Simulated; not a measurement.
zinc blende CdSe, (110) cell, strained to HgS (CdSe held in this type, which need not be the stable form; held in plane at the lattice of HgS): strain -3.28 and -3.33 % in plane, +3.33 % along the normal after relaxing.

```xyz
4
Lattice="4.2375 0.0000 0.0000 0.0000 5.9900 0.0000 0.0000 0.0000 4.5271" Properties=species:S:1:pos:R:3 pbc="T T T"
Cd     0.0000    -0.0437     0.0000
Se     2.1187     1.5412     0.0000
Cd     2.1187     2.9513     2.2636
Se     0.0000     4.5362     2.2636
```

Methods: PBE (plane waves to 420 eV, PAW); r2SCAN (plane waves to 500 eV, PAW); PBE with spin-orbit coupling (plane waves to 420 eV, PAW); HSE06 (plane waves to 420 eV, PAW). Geometries and values that name no level are of the first. Values not marked SOC have no spin–orbit coupling; PBE gaps are too small against experiment. Its k-point mesh 7×5×7, Fermi–Dirac width 0.01 eV. HSE06 ran on meshes of its own (5×4×5); its edges and gaps are taken over the mesh and over extra points off it, mostly where PBE has its edges.

All levels ran on one geometry.

```tsv
level	mesh	gap (eV)	valence edge over the mean potential (eV)	conduction edge (eV)
PBE	7×5×7	0.44	0.70	1.14
r2SCAN	7×5×7	0.90	0.41	1.31
HSE06	5×4×5	1.35	0.13	1.48
PBE+SOC	7×5×7	0.35	0.80	1.14
```
